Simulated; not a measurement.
# Point defects in BeO

Start from an 8-atom supercell of BeO in the wurtzite structure (space group P6_3mc, No. 186; a = 2.7118 Å, c = 4.4046 Å) at its relaxed geometry.

One neutral defect a cell, atoms relaxed at fixed cell.

Computed with PBE (plane waves to 420 eV, PAW, no SOC).

```tsv
variant	pressure	largest displacement of a host atom from its site in the perfect cell
perfect supercell	0.0 GPa	–
S on a O site	52.2 GPa	0.34 Å
Be vacancy	6.4 GPa	0.27 Å
O interstitial (started 1.73 Å from the nearest host atom)	42.2 GPa	1.12 Å
O vacancy, symmetric start	-6.5 GPa	0.04 Å
O interstitial (started 1.66 Å from the nearest host atom), symmetric start	44.0 GPa	0.57 Å
```

Other magnetic orders, which the real material may have, were not ruled out. In so small a cell the defect repeats every few ångströms: this is an ordered compound, not a dilute defect. The mesh was chosen for an insulator and is coarse for the gapless case. Defects with a symmetric start kept the site's symmetry and may sit on a saddle; the others started slightly shaken. Starting moments died away, wholly or in part, for S on a O site, O interstitial (started 1.73 Å from the nearest host atom), O vacancy and O interstitial (started 1.66 Å from the nearest host atom); another magnetic solution may exist.

The program is an electronic-structure code.
